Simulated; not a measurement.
Adsorption energy and surface dipole of Cl on the unreconstructed (001) (indexed on the two-atom tetragonal cell) surface of TiAl (top plane Ti), one in a 1x1 cell, started at the site 'top Ti', worked from the runs' numbers; total energies count from the potentials' own zero.

The numbers are results of PBE (plane waves to 420 eV, PAW), not measurements.

Slab: 6 atoms, 7.9 Å thick at the start under the adsorbate (thin: gaps and levels are the slab's own); k 10x10x1, smearing 0.1 eV, dipole-corrected; 2 atoms held, the rest relaxed; held to the start's symmetry, so lower structures may exist; no spin, no spin-orbit, no U, no dispersion correction.

| quantity | value |
|---|---|
| slab with the adsorbate | -9654.693 eV |
| clean slab, same cell and mesh | -8573.422 eV |
| reference, ½ Cl2(g) | -1079.444 eV |
| area of the cell | 7.98 Å² |
| shift of the top vacuum level on adsorption | 1.208 eV |

Problem. What is the adsorption energy against this reference?

Solution. E(slab + adsorbate) − E(slab) − E(reference) = -1.83 eV, so the adsorbate is more stable on the surface than in the reference, at a coverage of 12.53 a nm².

Problem. What dipole does the adsorbate add along the outward normal (Helmholtz relation, ε₀ = 0.005526 e/(V·Å))?

Solution. p = −ε₀·A·ΔV = -0.053 e·Å = -0.26 D; its negative end points to the vacuum, which raises the vacuum level.
